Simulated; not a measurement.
Start from HgTe in the zinc blende structure (space group F-43m, No. 216).

```
CELL_PARAMETERS angstrom
      0.00000     3.32546     3.32546
      3.32546     0.00000     3.32546
      3.32546     3.32546     0.00000
ATOMIC_POSITIONS crystal
  Te 0.25000 0.25000 0.25000
  Hg 0.00000 0.00000 0.00000
```

Cartesian axes are those of the cell as printed.

The values are results of an electronic-structure code, PBE, PAW, cutoff 420 eV, without spin-orbit coupling, not measurements.

Modification: the symmetric strain tensor [-0.0021 -0.0055 0.0020; -0.0055 -0.0121 -0.0004; 0.0020 -0.0004 0.0060]; the atoms relax in the strained cell.

What happens to the valley order?

The valley order (the lowest conduction-band minima on the path, energy above the VBM, named in the base's zone) amounts to Γ 0.03 eV; L along [11-1] 0.64 eV; L along [111] 0.67 eV; L along [1-1-1] 0.72 eV.

What does the calculation give for the energy relative to the base after the change?

The energy increases by 0.9 meV/atom.

Spin-orbit coupling, missing from the scalar runs, can matter with Hg and Te. Stability against distortions was not tested. All final runs are without spin polarisation.
